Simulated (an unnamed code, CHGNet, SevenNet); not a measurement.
How the enthalpy of formation of ZnCl2 (I-42d, No. 122) moves with the method

No measured value is used here.

| level (code) | value (eV/atom) |
|---|---|
| CHGNet 0.3.0 (CHGNet) | -1.546 |
| SevenNet-0 (SevenNet) | -1.241 |
| SevenNet-l3i5 (SevenNet) | -1.191 |
| LDA (unnamed code) | -1.301 |
| PBE (unnamed code) | -1.195 |
| PBEsol (unnamed code) | -1.186 |
| PBE-D3(BJ) (unnamed code) | -1.228 |
| PBE-D4 (unnamed code) | -1.256 |

CHGNet 0.3.0, SevenNet-0, SevenNet-l3i5: a reference is a gas molecule, outside the model's training data. CHGNet 0.3.0: the energies of CHGNet 0.3.0 hold corrections fitted to measured formation enthalpies. Each level is taken at its own relaxed cell, except PBE-D4, which is taken at the PBE-D3(BJ) cell. The unnamed code's density-functional and Hartree–Fock values are scalar-relativistic unless marked +SOC, with PAW data made under PBE.

Machine-learned potentials (CHGNet 0.3.0, SevenNet-0, SevenNet-l3i5) are trained on DFT data, which may include these solids.

The unnamed code is a quantum-chemistry and plane-wave program.
